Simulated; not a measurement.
# Effective masses and thermopower of ZrO2 (P4_2/nmc)

```
ZrO2
1.0
    3.62101     0.00000     0.00000
    0.00000     3.62101     0.00000
    0.00000     0.00000     5.28287
Zr O
2 4
Cartesian
  0.00000   0.00000   0.00000
  1.81051   1.81051   2.64143
  0.00000   1.81051   1.62292
  0.00000   1.81051   4.26435
  1.81051   0.00000   1.01851
  1.81051   0.00000   3.65995
```

Method: PBE, rigid bands (plane waves, PAW, scalar-relativistic). Condition of this run: functional PBE, cell relaxed with it. Geometry: cell and atoms relaxed with PBE.

```
Quantity                                                                                                                                                          Value
---------------------------------------------------------------------------------------------------------------------------------------  ------------------------------
band gap                                                                                                                                                        4.04 eV
electron conductivity mass (300 K, dilute)                                                                                               0.66 (x), 0.66 (y), 2.4 (z) mₑ
hole conductivity mass (300 K, dilute)                                                                                                    3.5 (x), 3.5 (y), 0.96 (z) mₑ
effective density of states N_c (300 K)                                                                                                                     2.6e19 cm⁻³
effective density of states N_v (300 K)                                                                                                                     5.4e20 cm⁻³
density-of-states mass, electrons                                                                                                                               1.02 mₑ
density-of-states mass, holes                                                                                                                                    7.8 mₑ
Seebeck coefficient, n-type 1e19 cm⁻³, 300 K                                                                                                                  -295 μV/K
best n-type power factor at 300 K for τ = 10 fs (best axis; densities from 1e16 to 1e21 cm⁻³ tried, whether or not they can be reached)     5.9 μW/(cm·K²) at 1e20 cm⁻³
Seebeck coefficient, p-type 1e19 cm⁻³, 300 K                                                                                                                   575 μV/K
```

Rigid bands; masses and Seebeck coefficients take one relaxation time τ for all states and one kind of carrier; polarons and phonon drag are left out. Spin-orbit coupling is left out; where it splits the top of the valence band, N_v and the p-type Seebeck coefficient come out somewhat high without it.

ZrO2 (P4_2/nmc) is not the form stable at room temperature and pressure; it is a metastable, high-pressure, high- or low-temperature or hypothetical form.
